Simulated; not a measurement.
**Response to strain in MgB2**

Take MgB2 (space group P6/mmm, No. 191; relaxed with 0.1 eV smearing) as the base.

```xyz
3
Lattice="3.0753 0.0000 0.0000 -1.5377 2.6633 0.0000 0.0000 0.0000 3.5248" Properties=species:S:1:pos:R:3 pbc="T T T"
Mg     0.0000     0.0000     0.0000
B      1.5377     0.8878     1.7624
B      0.0000     1.7755     1.7624
```

Cartesian axes are those of the cell as printed.

Strains are applied to the cell and any free atomic positions relax; under biaxial strain the out-of-plane vector relaxes too.

Computed with PBE/PAW, spin-orbit coupling left out.

Notes on the quantities. in-plane stress: mean in-plane stress (compression positive).

```csv
variant,in-plane stress,out-of-plane strain,shortest interatomic distance
base,–,–,1.776 Å
"biaxial strain −3.00 %, plane normal [001], relaxed out of plane",+16.4 GPa,+0.67 %,1.722 Å
"biaxial strain −2.50 %, plane normal [001], relaxed out of plane",+13.3 GPa,+0.57 %,1.731 Å
"biaxial strain −2.00 %, plane normal [001], relaxed out of plane",+10.4 GPa,+0.47 %,1.740 Å
"biaxial strain −1.50 %, plane normal [001], relaxed out of plane",+7.6 GPa,+0.36 %,1.749 Å
"biaxial strain +0.50 %, plane normal [001], relaxed out of plane",-2.3 GPa,-0.13 %,1.784 Å
"biaxial strain +1.00 %, plane normal [001], relaxed out of plane",-4.5 GPa,-0.26 %,1.793 Å
"biaxial strain +1.50 %, plane normal [001], relaxed out of plane",-6.7 GPa,-0.40 %,1.802 Å
"biaxial strain +2.00 %, plane normal [001], relaxed out of plane",-8.7 GPa,-0.54 %,1.811 Å
"biaxial strain +2.50 %, plane normal [001], relaxed out of plane",-10.6 GPa,-0.69 %,1.820 Å
```

Whether these cells are dynamically stable was not tested. All final runs are without spin polarisation.
